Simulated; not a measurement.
Start of a relaxation of (SrO)10/(BaO)2 rock salt (001) superlattice on BaO:

```xyz
24
Lattice="3.9412 0.0000 0.0000 0.0000 3.9412 0.0000 0.0000 0.0000 29.9798" Properties=species:S:1:pos:R:3 pbc="T T T"
Sr     0.0000     0.0000     0.0000
O      1.9706     1.9706     0.0000
Sr     1.9706     1.9706     2.4406
O      0.0000     0.0000     2.4406
Sr     0.0000     0.0000     4.8812
O      1.9706     1.9706     4.8812
Sr     1.9706     1.9706     7.3218
O      0.0000     0.0000     7.3218
Sr     0.0000     0.0000     9.7625
O      1.9706     1.9706     9.7625
Sr     1.9706     1.9706    12.2031
O      0.0000     0.0000    12.2031
Sr     0.0000     0.0000    14.6437
O      1.9706     1.9706    14.6437
Sr     1.9706     1.9706    17.0843
O      0.0000     0.0000    17.0843
Sr     0.0000     0.0000    19.5249
O      1.9706     1.9706    19.5249
Sr     1.9706     1.9706    21.9655
O      0.0000     0.0000    21.9655
Ba     0.0000     0.0000    24.5793
O      1.9706     1.9706    24.5793
Ba     1.9706     1.9706    27.3661
O      0.0000     0.0000    27.3661
```

These are PBE (plane waves to 420 eV, PAW) values and carry that method's errors. No spin–orbit coupling. Its k-point mesh 6×6×1, Fermi–Dirac width 0.01 eV.

Held fixed: cell quantities a, b, angles; free forces relaxed under 0.02 eV/Å.

Problem. What does it relax into, and how much energy is released?

Solution. The energy falls by 0.189 eV, and the end has space group P4/nmm, which the start had and the run cannot lower.

```xyz
24
Lattice="3.9412 0.0000 0.0000 0.0000 3.9412 0.0000 0.0000 0.0000 30.6313" Properties=species:S:1:pos:R:3 pbc="T T T"
Sr     0.0000     0.0000    -0.0561
O      1.9706     1.9706    -0.0414
Sr     1.9706     1.9706     2.4527
O      0.0000     0.0000     2.4464
Sr     0.0000     0.0000     4.9571
O      1.9706     1.9706     4.9594
Sr     1.9706     1.9706     7.4631
O      0.0000     0.0000     7.4623
Sr     0.0000     0.0000     9.9686
O      1.9706     1.9706     9.9690
Sr     1.9706     1.9706    12.4742
O      0.0000     0.0000    12.4739
Sr     0.0000     0.0000    14.9797
O      1.9706     1.9706    14.9805
Sr     1.9706     1.9706    17.4857
O      0.0000     0.0000    17.4834
Sr     0.0000     0.0000    19.9901
O      1.9706     1.9706    19.9964
Sr     1.9706     1.9706    22.4989
O      0.0000     0.0000    22.4842
Ba     0.0000     0.0000    25.1313
O      1.9706     1.9706    25.0566
Ba     1.9706     1.9706    27.9428
O      0.0000     0.0000    28.0176
```
